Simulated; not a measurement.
Consider ZnS in the zinc blende structure (space group F-43m, No. 216; a = 5.443 Å). Axes: x, y, z lie along the cube axes.

Level of theory: PBE, without spin-orbit coupling.

A first run, uniaxial strain ε_zz = +0.57 %, gives secant values C11 ≈ 96 GPa and C12 ≈ 55 GPa from its stress. A second run applies biaxial strain −2.50 %, plane normal [001], relaxed out of plane.

### Question
What does linear elasticity predict for −ε⊥/ε∥ in the second run, and what does the run give?

### Answer
Linear elasticity: 2 C12/C11 = 1.15. The run gives 1.14; any difference comes from nonlinear terms at these strains and numerical noise.

Stability against distortions was not tested.
